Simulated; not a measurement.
Effect of Pt → C on PtS2

Consider PtS2 in the CdI2 type structure (space group P-3m1, No. 164; a = 3.584 Å, c = 4.656 Å; layered, stacked along the Cartesian z axis).

Modification: every Pt is replaced by C; the structure is relaxed again.

Method: PBE-D3(BJ), no spin-orbit coupling, earlier PAW set. k-mesh 17×17×12 (Γ-centred); smearing 0.05 eV (Fermi–Dirac), for the changed cell.

```
quantity                                  base          changed     shift
-----------------------------  ---------------  ---------------  --------
lattice parameter a                    3.584 Å          3.169 Å  -0.415 Å
c/a ratio                                1.299            1.282   -0.0176
space group                    P-3m1 (No. 164)  P-3m1 (No. 164)         –
shortest interatomic distance          2.395 Å          2.197 Å  -0.198 Å
band gap                                  zero             zero         –
```

Final structure:

```yaml
crystal:
  lattice:
    - [3.16912, 0.00000, 0.00000]
    - [-1.58456, 2.74454, 0.00000]
    - [0.00000, 0.00000, 4.06171]
  atoms:
    - { symbol: C, position: [0.00000, 0.00000, 0.00000] }
    - { symbol: S, position: [0.66667, 0.33333, 0.29921] }
    - { symbol: S, position: [0.33333, 0.66667, 0.70079] }
```

With Pt present, leaving out spin-orbit coupling can change the band edges. No phonon test of stability was made. As relaxed here, CS2 is a hypothetical phase, not in the database extracts checked. The final runs are not spin-polarised. The program warned that a D3 coordination switch lies within reach, so dispersion energies are less smooth here. Real bulk PtS2 is a semiconductor with a clearly longer c axis: this level pulls the layers too close together, and the zero gap of PtS2 belongs to that contracted cell.
